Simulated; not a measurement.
A run: KNbO3 with a change (tensor shear ε_xy = +0.93 %); r2SCAN, scalar-relativistic without spin-orbit coupling.

Input:

Input:
```yaml
crystal:
  lattice:
    - [3.9753423359, 0.0369706837, 0]
    - [0.0369706837, 3.9753423359, 0]
    - [0, 0, 4.1075271908]
  atoms:
    - { symbol: Nb, position: [0.5, 0.5, 0.4523699541] }
    - { symbol: K, position: [0, 0, 0.9352606646] }
    - { symbol: O, position: [0.5, 0.5, 0.9015947656] }
    - { symbol: O, position: [0.5, 0, 0.4083873079] }
    - { symbol: O, position: [0, 0.5, 0.4083873079] }
basis: { ecutwfc: 500, ecutrho_ratio: 4, xc_grid: 4, fft_grid_basis: typed }
kpoints: { mp_grid: { grid: [8, 8, 8] } }
hamiltonian:
  xc: r2scan
  dispersion: none
  pseudopotentials: { kind: paw }
scf: { occupations: { method: fermi_dirac, width: 0.05 }, convergence: { dr2_threshold: 0.0000000005 } }
relax: { f_tol: 0.005, max_steps: 50 }
output: { forces: true, stress: true }
checkpoint: { write: state.ck, write_every: 1000 }
```

Output (explanatory and most iteration lines left out):

```
Relaxation: its limit of steps is 50 (relax.max_steps)
Pseudopotential: Nb, paw, valence charge 13
Pseudopotential: K, paw, valence charge 9
Pseudopotential: O, paw, valence charge 6
Crystal: 5 atoms, lattice volume = 64.907 Å³
Basis set: ecut = 500 eV, 1655 PW (Γ), exchange–correlation on 120×120×120 points (64 copies of the dense FFT grid, shifted against one another)
Bands: 25, of which v1, the nominal top of the filled ones, is band 20 counted from 1 (19 counted from 0)
Symmetry: 4 space group operations
Space group: Cmm2 (ITA 35), of the structure as read, at distance tolerance 4.0e-5 Å
k-points: 105 of 512 (time reversal used)
Functional: x = r2scan, c = r2scan; τ floored in thin density (d = 2e-4 eV/Å³)
SCF iter   1: F=—  HF=-7817.912628 eV  |F-HF|=—  |Δ(HF+E_count)|=         —  Δρ=1.53e-2  dr2=2.15e-1  dr2_τ=2.73e-1  ethr=1.77e-3  ⟨swp⟩=6.2  Hψ=12086  notcnv=0
SCF iter   2: F=—  HF=-7817.930479 eV  |F-HF|=—  |Δ(HF+E_count)|=   1.79e-2  Δρ=7.27e-3  dr2=1.23e-2  dr2_τ=1.29e-2  ethr=5.38e-4  ⟨swp⟩=2.2  Hψ=5268  notcnv=0  defer=100
SCF 1 converged in 9 iterations: F = -7817.928987 eV  dr2 = 2.08e-10
relax step   1: F+E_penalty+E_count = -7817.92898732 eV  Δ(F+E_penalty+E_count) = +0.000e0 eV  max|allowed force component| = 5.848e-4 eV/Å  Δτ_max = 0.0000 Å  (9 SCF iters, accepted)
Crystal: 5 atoms, lattice volume = 64.907 Å³
SCF iter   1: F=—  HF=-7817.928987 eV  |F-HF|=—  |Δ(HF+E_count)|=         —  Δρ=6.19e-7  dr2=2.08e-10  dr2_τ=2.29e-11  ethr=1.00e-12  ⟨swp⟩=2.2  Hψ=12725  notcnv=0  defer=9
SCF iter   2: F=-7817.928987 eV  HF=-7817.928987 eV  |F-HF|=2.36e-11  |Δ(HF+E_count)|=  3.46e-11  Δρ=3.10e-7  dr2=5.78e-11  dr2_τ=8.76e-12  ethr=1.00e-12  ⟨swp⟩=3.7  Hψ=6945  notcnv=0
SCF 2 converged in 2 iterations: F = -7817.928987 eV  dr2 = 5.78e-11
SCF converged after 2 iterations
Free energy (F): -7817.928987 eV
Internal energy: -7817.928987 eV  (E = F + TS)
E sigma→0 (E₀):  -7817.928987 eV
Fermi energy:    8.991268 eV
--- Forces (eV/Å), atoms counted from 1 ---
  atom   1  Nb     0.00000000    -0.00000000    -0.00034076
  atom   2  K      0.00000000     0.00000000     0.00011398
  atom   3  O      0.00000000    -0.00000000    -0.00062964
  atom   4  O     -0.00000000    -0.00000000     0.00032166
  atom   5  O      0.00000000     0.00000000     0.00032166
--- Stress (GPa, compression-positive) ---
        0.015009      -1.850420      -0.000000
       -1.850420       0.015009       0.000000
       -0.000000       0.000000       0.004986
  P = ⅓ Tr σ = 0.0117 GPa (0.117 kbar)
--- Relaxed structure (1 steps of the walk, 1 accepted, 0 SCFs on fresh bases) ---
  atoms:
    - { symbol: Nb, position: [0.5000000000000001, 0.5000000000000001, 0.4523699541] }
    - { symbol: K, position: [0.0, 0.0, 0.9352606646] }
    - { symbol: O, position: [0.5000000000000001, 0.5000000000000001, 0.9015947656] }
    - { symbol: O, position: [0.5, 0.0, 0.40838730790000005] }
    - { symbol: O, position: [0.0, 0.5, 0.40838730790000005] }
```

The cells carry an imposed strain or load. Whether these cells are dynamically stable was not tested. The cell was made from KNbO₃ (space group P4mm, No. 99) by this change: tensor shear ε_xy = +0.93 %. This is not the structure that KNbO3 has at room temperature and ambient pressure.
